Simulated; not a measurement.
# diamond (0 0 1) on cubic SrTiO3 (0 0 1) (film strained to the substrate, started from cuts of the bulks and a machine-learned relaxation; metallic at this level, with no gap by band count; slabs Sr6Ti8O22 and C80, which can lie off the formulas)

A periodic stack without vacuum, diamond (0 0 1) on cubic SrTiO3 (0 0 1) (film strained to the substrate, started from cuts of the bulks and a machine-learned relaxation; metallic at this level, with no gap by band count; slabs Sr6Ti8O22 and C80, which can lie off the formulas): substrate slab Sr6Ti8O22, film C80, surface cells [[-1, 1], [-1, -1]] and [[-3, -1], [-1, -2]], film strained by -1.4 and -1.4 %, outermost planes OTi/OTi and C/C as cut, which need not be the usual terminations and can put a slab off its formula.

The start was prepared with a machine-learned potential, and the result is one local minimum, with the in-plane cell held and forces under 0.04 eV/Å; the film can end far from its bulk form.

Method: PBE (plane waves to 420 eV, PAW). Scalar-relativistic, without spin–orbit coupling; the runs are not spin-polarised; PBE gaps are too small against experiment. Its k-point mesh 4×4×1, Fermi–Dirac width 0.05 eV.

interface area: 31.0 Å²
period: 30.83 Å
heights between the nearest atoms of the two slabs at the two interfaces: 1.15 and 1.18 Å
C–Ti contacts across the interfaces within 1.22 times the sum of covalent radii: 8, mean 2.47 Å
C–O contacts across the interfaces within 1.22 times the sum of covalent radii: 3, mean 1.36 Å

```xyz
116
Lattice="5.5670 -0.0020 0.0728 -0.0006 5.5649 0.1818 0.6223 0.2486 30.8667" Properties=species:S:1:pos:R:3 pbc="T T T"
Sr     2.7836     3.0354     3.2130
Sr     5.5845     0.2687     3.2480
Ti     3.1421     0.3368     0.8404
Ti     5.4966     3.1537     1.0111
O      0.8624     1.4450    -0.1004
O      4.5123     4.7096     1.3391
O      3.9916     1.9188     1.1232
O      1.6575     3.8153     0.1559
O      2.2874     0.1579     2.3918
O      5.9738     2.8731     2.6831
Sr     2.7348     2.8903     7.4891
Sr     5.5247     0.0446     7.4384
Ti     2.7599     0.1464     5.1749
Ti     5.5434     2.9596     5.2866
O      1.3718     1.5567     5.0230
O      4.1473     4.3593     4.8321
O      4.1328     1.5762     4.8313
O      1.3639     4.3502     4.9978
O      2.8439    -0.0204     6.9218
O      5.4088     3.0069     7.0331
Sr     2.9062     2.7636    11.7826
Sr     5.6936    -0.1172    11.6836
Ti     2.7487     0.0459     9.3488
Ti     5.5193     2.7389     9.5157
O      1.3039     1.4362     8.9135
O      4.0931     4.1791     9.3741
O      4.1071     1.4283     8.9996
O      1.2972     4.2026     9.2679
O      2.6383     0.2257    11.0710
O      5.4513     2.4760    11.2691
Ti     2.6209    -0.4997    14.1963
Ti     6.5197     2.4847    14.6235
O      1.8127     1.1776    13.5836
O      3.9845     4.6789    13.4138
O      4.6532     2.2338    14.9425
O      1.3342     3.9173    13.4285
C      3.1882     2.6309    16.9624
C      1.0457     3.7898    17.0208
C      2.1344     5.9821    17.1706
C      5.3889     1.4631    17.0845
C      4.3615     4.9563    17.1327
C      2.1051     3.2387    16.0975
C      5.7263     4.8576    16.5164
C      0.7960     0.5632    16.2680
C      4.1787     1.7323    16.1684
C      3.3971     5.8003    16.3066
C      3.7263     0.9337    18.8425
C      1.5102     2.0517    18.8027
C      2.6799     4.2437    18.9057
C      6.0007     5.3684    19.0186
C      4.8676     3.1526    18.8522
C      2.6041     1.5330    17.9148
C      5.9725     2.6228    17.9370
C      1.6209     4.8305    18.0593
C      4.8592     5.9676    18.2046
C      3.7939     3.7371    17.9184
C      3.1748     2.5364    20.6514
C      0.9515     3.6454    20.6544
C      2.0617     5.8731    20.7520
C      5.4006     1.4270    20.6414
C      4.2935     4.7585    20.7396
C      2.0789     3.1177    19.7532
C      5.4198     4.2235    19.8336
C      0.9633     0.9023    19.6790
C      4.2922     2.0203    19.7468
C      3.1880     5.3426    19.8597
C      3.7121     0.8056    22.3958
C      1.4836     1.9196    22.4022
C      2.5943     4.1466    22.4888
C      5.9360     5.2586    22.5697
C      4.8222     3.0330    22.4812
C      2.6120     1.3915    21.5054
C      5.9495     2.5047    21.5820
C      1.4904     4.7325    21.5980
C      4.8361     5.8453    21.6767
C      3.7191     3.6194    21.5905
C      3.1290     2.4180    24.2318
C      0.8979     3.5322    24.2387
C      2.0193     0.1907    24.1449
C      5.3582     1.3040    24.2276
C      4.2428     4.6436    24.3202
C      2.0265     3.0046    23.3408
C      5.3662     4.1173    23.4201
C      0.9160     0.7780    23.2549
C      4.2561     1.8900    23.3344
C      3.1412     5.2283    23.4281
C      3.6565     0.7006    25.9847
C      1.4396     1.8004    25.9864
C      2.5535     4.0248    26.0535
C      5.8821     5.1449    26.1458
C      4.7813     2.9071    26.0725
C      2.5609     1.2768    25.0855
C      5.9035     2.3860    25.1687
C      1.4447     4.6138    25.1742
C      4.7835     0.1666    25.0794
C      3.6794     3.4982    25.1695
C      3.1063     2.3078    27.8974
C      0.9431     3.3961    27.7772
C      1.9164     0.0890    27.6957
C      5.2887     1.1814    27.8797
C      4.1642     4.5379    27.8281
C      2.0225     2.8721    26.9188
C      5.3309     3.9928    26.9847
C      0.8404     0.6719    26.8430
C      4.2098     1.7769    26.9677
C      3.0688     5.1190    26.9791
C      3.4189     0.2193    29.5306
C      1.4124     1.6738    29.5163
C      2.6564     4.3566    29.6889
C      5.6340     4.5748    29.4828
C      5.0103     3.3081    29.4961
C      2.5004     1.0984    28.6961
C      5.9018     2.3099    28.7914
C      1.4193     4.5041    28.7479
C      4.6801    -0.0078    28.6835
C      3.6552     3.4644    28.8304
```
